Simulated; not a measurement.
## WSe₂ (P-6m2, No. 187, 9 atoms in the cell; start mp-1025572; a measured phase of this formula has another space group): lattice parameter a by level of theory

No measured value is used here.

```json
[
 {"level (code)": "LDA", "value (Å)": "…"},
 {"level (code)": "PBEsol", "value (Å)": "3.271"},
 {"level (code)": "r²SCAN", "value (Å)": "3.315"},
 {"level (code)": "r²SCAN+rVV10", "value (Å)": "3.299"}
]
```

Problem. Some entries are withheld; supply them.

Solution. 
- LDA, value (Å): 3.249

The crystal itself was run without spin with LDA, PBEsol, r²SCAN, r²SCAN+rVV10; a magnetic state was not tried in these runs. Density-functional levels without +SOC have no spin–orbit coupling. The cell holds three layers. With LDA, PBEsol and r²SCAN they form a close stack of three with a wide vacuum gap to the next stack (c = 28.5, 29.2 and 29.8 Å), so a is there that of a separate trilayer; with r²SCAN+rVV10 that gap is closed (c = 20.3 Å), and a is that of a continuous stack. Cutoffs differ between the levels. The program's density-functional and Hartree–Fock values are scalar-relativistic unless marked +SOC, with PAW data made under PBE.

A start named mp-… is a Materials Project structure, which need not be a measured phase.
